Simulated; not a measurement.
```
CELL_PARAMETERS angstrom
      4.38280     0.00000     0.00000
     -2.19140     3.79562     0.00000
      0.00000     0.00000    42.06202
ATOMIC_POSITIONS crystal
  Cd 0.33333 0.66667 0.00038
  S  0.33333 0.66667 0.06156
  Cd 0.66667 0.33333 0.07865
  S  0.66667 0.33333 0.13985
  Cd 0.33333 0.66667 0.15683
  S  0.33333 0.66667 0.21805
  Cd 0.66667 0.33333 0.23506
  Se 0.66667 0.33333 0.29907
  Cd 0.33333 0.66667 0.32010
  Se 0.33333 0.66667 0.38403
  Cd 0.66667 0.33333 0.40512
  Se 0.66667 0.33333 0.46904
  Cd 0.33333 0.66667 0.49015
  Se 0.33333 0.66667 0.55407
  Cd 0.66667 0.33333 0.57518
  Se 0.66667 0.33333 0.63910
  Cd 0.33333 0.66667 0.66022
  Se 0.33333 0.66667 0.72414
  Cd 0.66667 0.33333 0.74527
  Se 0.66667 0.33333 0.80918
  Cd 0.33333 0.66667 0.83031
  Se 0.33333 0.66667 0.89422
  Cd 0.66667 0.33333 0.91534
  Se 0.66667 0.33333 0.97925
```

Values marked by level come from PBE (plane waves to 420 eV, PAW); HSE06 (plane waves to 420 eV, PAW). Geometries and values that name no level are of the first. Spin–orbit coupling is left out; PBE gaps are too small against experiment. Its k-point mesh 6×6×1, Fermi–Dirac width 0.01 eV. HSE06 ran on meshes of its own (6×6×1); its edges and gaps are taken over the mesh and over extra points off it, mostly where PBE has its edges.

**Question.** This cell holds two materials in layers. Name them, and give its gap.

**Answer.** A (0001) superlattice of 3 layers of CdS and 9 of CdSe (both in the wurtzite type), in-plane lattice that of CdSe; the cell holds Cd12S3Se9.
| Property | Result |
|---|---|
| strain of bulk CdS held on this lattice, in plane and along the normal | +4.44 %, then -3.81 % |
| PBE gap of the superlattice over the mesh and listed points off it | 0.55 eV |
| HSE06 gap of the superlattice over the mesh and listed points off it | 1.45 eV |
